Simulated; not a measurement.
Start of a relaxation of TiS2 on TiS2 (TiS2 octahedral (1T)):

```
CELL_PARAMETERS angstrom
      3.37198     0.00000     0.00000
     -1.68599     2.92022     0.00000
      0.00000     0.00000    26.82000
ATOMIC_POSITIONS crystal
  S  0.66667 0.33333 0.33557
  Ti 0.00000 0.00000 0.38889
  S  0.33333 0.66667 0.44221
  S  0.00000 0.00000 0.55779
  Ti 0.33333 0.66667 0.61111
  S  0.66667 0.33333 0.66443
```

Level of theory: PBE (plane waves to 420 eV, PAW). Scalar-relativistic, without spin–orbit coupling; the runs are not spin-polarised. Its k-point mesh 15×15×1, Fermi–Dirac width 0.05 eV. A dipole correction is on.

Without a dispersion term the force test is met over a range of spacings. Held fixed: the whole cell; free forces relaxed under 0.012 eV/Å.

Task: What does it relax into, and how much energy is released?

Result: The energy falls by 0.035 eV, and the end has space group P-3m1, which the start had and the run cannot lower; the largest move of an atom within the cell is 0.472 Å (S1).

```
CELL_PARAMETERS angstrom
      3.37198     0.00000     0.00000
     -1.68599     2.92022     0.00000
      0.00000     0.00000    26.82000
ATOMIC_POSITIONS crystal
  S  0.66667 0.33333 0.31797
  Ti 0.00000 0.00000 0.37156
  S  0.33333 0.66667 0.42513
  S  0.00000 0.00000 0.57487
  Ti 0.33333 0.66667 0.62844
  S  0.66667 0.33333 0.68203
```
